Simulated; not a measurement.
**Thickness series in CdI2**

Take CdI$_{2}$ in the CdI2 type structure (space group P-3m1, No. 164; a = 4.242 Å, c = 6.825 Å; layered, stacked along the Cartesian z axis) as the base.

Free-standing slabs (3 atom(s) a layer) normal to the stacking axis with 15 Å of vacuum; in-plane cell relaxed.

All numbers come from PBE-D3(BJ) (plane waves to 420 eV, PAW, no SOC).

Notes on the quantities. excess energy per area of both faces: slab less bulk energy over the cell's area: twice a surface energy.

| variant | smallest direct gap | band gap | excess energy per area of both faces |
|---|---|---|---|
| base | 2.57 eV | 2.30 eV | – |
| 1 layer | 2.67 eV | … | 0.22 J/m² |
| 2 layers | 2.54 eV | 2.36 eV | 0.23 J/m² |
| 3 layers | … | 2.34 eV | 0.23 J/m² |

Problem. Fill in the withheld entries from the trend.

Solution. 
- 1 layer, band gap: 2.44 eV
- 3 layers, smallest direct gap: 2.51 eV

The direct gap needn't approach the bulk's value: in a slab, k along the stacking axis is no longer a quantum number, so bulk states that differ only in it count as a direct pair.

Slabs and bulk share a 9 × 9 in-plane k-mesh; the bulk has 5 points along the stacking axis, the slabs one. Spin-orbit coupling, missing from the scalar runs, can matter with I. Stability against distortions was not tested.

The program is a quantum-chemistry and plane-wave code.
